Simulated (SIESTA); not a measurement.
## Worked example: self-consistent single point of NiPt3 (Pm-3m, 4 atoms in the cell) in SIESTA

Method of the run: GGA PBEsol, numerical atomic orbitals TZP, PseudoDojo PBEsol standard norm-conserving potentials (rewritten from UPF to PSML) run with SIESTA 5.4.2.

This input was run:

```
# files in the folder: Ni.psml Pt.psml (PseudoDojo PBEsol standard)
SystemName  NiPt3
SystemLabel NiPt3

NumberOfAtoms                4
NumberOfSpecies              2
%block ChemicalSpeciesLabel
  1 28 Ni
  2 78 Pt
%endblock ChemicalSpeciesLabel
LatticeConstant              3.838463 Ang
%block LatticeVectors
     1.000000000    0.000000000    0.000000000
     0.000000000    1.000000000    0.000000000
     0.000000000    0.000000000    1.000000000
%endblock LatticeVectors
AtomicCoordinatesFormat      Ang
%block AtomicCoordinatesAndAtomicSpecies
     0.000000000    0.000000000    0.000000000  1
     0.000000000    1.919231500    1.919231500  2
     1.919231500    0.000000000    1.919231500  2
     1.919231500    1.919231500    0.000000000  2
%endblock AtomicCoordinatesAndAtomicSpecies

XC.functional                GGA
XC.authors                   PBEsol
PAO.BasisSize                TZP
PAO.EnergyShift              0.005 Ry
MeshCutoff                   400 Ry
%block kgrid.MonkhorstPack
    9   0   0  0.0
    0   9   0  0.0
    0   0   9  0.0
%endblock kgrid.MonkhorstPack
OccupationFunction           MP
OccupationMPOrder            0
ElectronicTemperature        100.0 meV
Spin                         polarized
%block DM.InitSpin
  1 +2.00
  2 +0.00
  3 +0.00
  4 +0.00
%endblock DM.InitSpin

MaxSCFIterations             150
SCF.Mixer.Method             Pulay
SCF.Mixer.Weight             0.1
SCF.Mixer.History            8
SCF.DM.Tolerance             1.0E-05
Diag.ParallelOverK           true
WriteForces                  true
Charge.Mulliken              end
```

Output, abridged:

```
reinit: Reading from file input.fdf

reinit: System Name: NiPt3
reinit: System Label: NiPt3

NOTE on units for spin output:
{S} is the spin magnetic moment, in units of the Bohr magneton,
assuming a g-factor for the electron spin of exactly 2.
The spin magnetic moment is then numerically equal to the charge inbalance,
in units of electrons, between the spin-up and -down channels.

coor:   Atomic-coordinates input format  =     Cartesian coordinates
coor:                                          (in Angstroms)

siesta: Atomic coordinates (Bohr) and species
siesta:      0.00000   0.00000   0.00000  1        1
siesta:      0.00000   3.62682   3.62682  2        2
siesta:      3.62682   0.00000   3.62682  2        3
siesta:      3.62682   3.62682   0.00000  2        4

siesta: System type = bulk

initatomlists: Number of atoms, orbitals, and projectors:      4   100   114

siesta: ******************** Simulation parameters ****************************
redata: Spin configuration                          = collinear
redata: Time-Reversal Symmetry                      = T
redata: Number of Atomic Species                    =        2
redata: Mesh Cutoff                                 =   400.0000 Ry
redata: Net charge of the system                    =     0.0000 |e|
redata: Min. number of SCF Iter                     =        0
redata: Max. number of SCF Iter                     =      150
redata: SCF convergence failure will abort job
redata: SCF mix quantity                            = Hamiltonian
redata: Mix DM or H after convergence               =   F
redata: Recompute H after scf cycle                 =   F
redata: Mix DM in first SCF step                    =   T
redata: No kicks to SCF
redata: DM Mixing Weight for Kicks                  =     0.5000
redata: Require Harris convergence for SCF          =   F
redata: Harris energy tolerance for SCF             =     0.000100 eV
   [... lines left out ...]
diag: Used triangular part                          = Lower
diag: Absolute tolerance                            =  0.100E-15
diag: Orthogonalization factor                      =  0.100E-05
diag: Memory factor                                 =  1.0000

superc: Internal auxiliary supercell:     5 x     5 x     5  =     125
superc: Number of atoms, orbitals, and projectors:    500  12500  14250

                        Single-point calculation

superc: Internal auxiliary supercell:     5 x     5 x     5  =     125
superc: Number of atoms, orbitals, and projectors:    500  12500  14250

outcell: Unit cell vectors (Ang):
        3.838463    0.000000    0.000000
        0.000000    3.838463    0.000000
        0.000000    0.000000    3.838463

outcell: Cell vector modules (Ang)   :    3.838463    3.838463    3.838463
outcell: Cell angles (23,13,12) (deg):     90.0000     90.0000     90.0000
outcell: Cell volume (Ang**3)        :     56.5551
new_DM -- step:     1
Initializing Density Matrix...

Attempting to read DM from file... Failed...
DM filled with atomic data (user-defined):

InitMesh: MESH = 48 x 48 x 48 = 110592
InitMesh: Mesh cutoff (required, used) =   400.000   432.185 Ry

stepf: Methfessel-Paxton step function
       Using Hermite-Gauss polynomials of order  0
        iscf     Eharris(eV)        E_KS(eV)     FreeEng(eV)     dDmax    Ef(eV) dHmax(eV)
   scf:    1   -15174.224063   -15206.463175   -15206.490201  1.335314 -1.363247 11.077516
     spin moment: {S} , |S| = {        0.0        0.0    0.95051 }     0.95051
   scf:    2   -15210.752036   -15212.860970   -15212.890487  0.231727 -1.478157 11.043079
     spin moment: {S} , |S| = {        0.0        0.0    1.77108 }     1.77108
   scf:    3   -15215.572682   -15214.738567   -15214.771730  0.078489 -1.800327  5.696178
     spin moment: {S} , |S| = {        0.0        0.0    1.43991 }     1.43991
   scf:    4   -15215.435592   -15216.599929   -15216.628558  0.317631 -3.025022  6.386361
     spin moment: {S} , |S| = {        0.0        0.0    1.68272 }     1.68272
   scf:    5   -15191.051172   -15210.309968   -15210.333372  0.223783 -3.267443 18.160685
     spin moment: {S} , |S| = {        0.0        0.0    0.54987 }     0.54987
   scf:    6   -15220.163590   -15216.479097   -15216.510061  0.077807 -3.190534  7.202748
   [... lines left out ...]
   scf:   21   -15217.639761   -15217.639753   -15217.673423  0.000105 -3.183542  0.000852
     spin moment: {S} , |S| = {        0.0        0.0    1.36184 }     1.36184
   scf:   22   -15217.639758   -15217.639755   -15217.673423  0.000018 -3.183539  0.000179
     spin moment: {S} , |S| = {        0.0        0.0    1.36198 }     1.36198
   scf:   23   -15217.639754   -15217.639755   -15217.673423  0.000018 -3.183532  0.000241
     spin moment: {S} , |S| = {        0.0        0.0    1.36199 }     1.36199
   scf:   24   -15217.639756   -15217.639755   -15217.673423  0.000010 -3.183534  0.000078
     spin moment: {S} , |S| = {        0.0        0.0    1.36202 }     1.36202
   scf:   25   -15217.639756   -15217.639755   -15217.673423  0.000010 -3.183539  0.000092
     spin moment: {S} , |S| = {        0.0        0.0    1.36204 }     1.36204
   scf:   26   -15217.639759   -15217.639757   -15217.673423  0.000008 -3.183536  0.000039
     spin moment: {S} , |S| = {        0.0        0.0    1.36214 }     1.36214
SCF Convergence by DM+H criterion
max |DM_out - DM_in|         :     0.0000079873
max |H_out - H_in|      (eV) :     0.0000385852
SCF cycle converged after 26 iterations

Using DM_out to compute the final energy and forces

siesta: E_KS(eV) =           -15217.6398

siesta: E_KS - E_eggbox =    -15217.6398

siesta: Atomic forces (eV/Ang):
     1    0.000000    0.000000    0.000000
     2   -0.000000    0.000000    0.000000
     3   -0.000000    0.000000    0.000000
     4   -0.000000   -0.000000   -0.000000
   Tot    0.000000    0.000000    0.000000
   Max    0.000000
   Res    0.000000    sqrt( Sum f_i^2 / 3N )
   Max    0.000000    constrained

Stress tensor Voigt[x,y,z,yz,xz,xy] (kbar):       24.89       24.89       24.89       -0.00       -0.00       -0.00
(Free)E + p*V (eV/cell)   -15218.5521
Target enthalpy (eV/cell)   -15217.6734

siesta: Program's energy decomposition (eV):
siesta: Ebs     =     -2492.463931
siesta: Eions   =     20425.480459
siesta: Ena     =      2489.167030
siesta: Ekin    =      5191.984731
siesta: Enl     =       -84.533638
siesta: Eso     =         0.000000
siesta: Edftu   =         0.000000
siesta: DEna    =       115.101869
siesta: DUscf   =         3.189803
siesta: DUext   =         0.000000
siesta: Ex      =     -2347.508237
siesta: Ec      =      -159.560856
siesta: Exc     =     -2507.069093
siesta: Eharris =    -15217.639759
siesta: Etot    =    -15217.639757
siesta: FreeEng =    -15217.673423

siesta: Stress tensor (static) (eV/Ang**3):
siesta:     0.015537   -0.000000    0.000000
siesta:    -0.000000    0.015537   -0.000000
siesta:    -0.000000   -0.000000    0.015537

siesta: Cell volume =         56.555139 Ang**3

siesta: Pressure (static):
siesta:                Solid            Molecule  Units
siesta:          -0.00016922         -0.00016922  Ry/Bohr**3
siesta:          -0.01553710         -0.01553710  eV/Ang**3
siesta:         -24.89318299        -24.89318299  kBar

mulliken: Atomic and Orbital Populations:

mulliken: Spin UP

Species: Ni
Atom  Qatom  Qorb
               3s      4s      4s      4s      3py     3pz     3px     4py
   [... lines left out ...]

mulliken: Spin DOWN
   [... lines left out ...]

              0.005

Species: Pt
Atom  Qatom  Qorb
               5s      6s      6s      6s      5py     5pz     5px     6py
               6pz     6px     5dxy    5dyz    5dz2    5dxz    5dx2-y2 5dxy
               5dyz    5dz2    5dxz    5dx2-y2 5dxy    5dyz    5dz2    5dxz
               5dx2-y2
   2  8.968   0.957   0.474  -0.248   0.207   0.986   0.986   0.984   0.147
              0.147   0.154   0.817   0.956   0.885   0.817   0.944  -0.015

              0.004   0.013  -0.015   0.014  -0.018  -0.107  -0.032  -0.018

             -0.068
   3  8.968   0.957   0.474  -0.248   0.207   0.984   0.986   0.986   0.154
              0.147   0.147   0.817   0.817   0.885   0.956   0.944  -0.015

             -0.015   0.013   0.004   0.014  -0.018  -0.018  -0.032  -0.107

             -0.068
   4  8.968   0.957   0.474  -0.248   0.207   0.986   0.984   0.986   0.147
              0.154   0.147   0.956   0.817   0.974   0.817   0.855   0.004

             -0.015   0.015  -0.015   0.012  -0.107  -0.018  -0.085  -0.018

             -0.015

mulliken: Qtot =       35.319

Mulliken Atomic Populations:
Atom #   charge [q] valence [e]      Sz [e]  Species
     1     0.353478   17.646522    0.814163  Ni
     2    -0.117826   18.117826    0.182659  Pt
     3    -0.117826   18.117826    0.182659  Pt
     4    -0.117827   18.117827    0.182659  Pt
 Total     0.000000                1.362141
```

The run converged in 26 iterations.

The starting cell comes from a database of computed structures (which also holds hypothetical and non-ambient phases and stackings), without a prior relaxation at this level. Its lattice was rescaled by a random factor within 2.5 % of one. With one magnetic atom in the cell only a parallel order is possible. Values carry the incompleteness of an atom-centred basis.

Cost on one core of a shared machine: roughly 6 min.
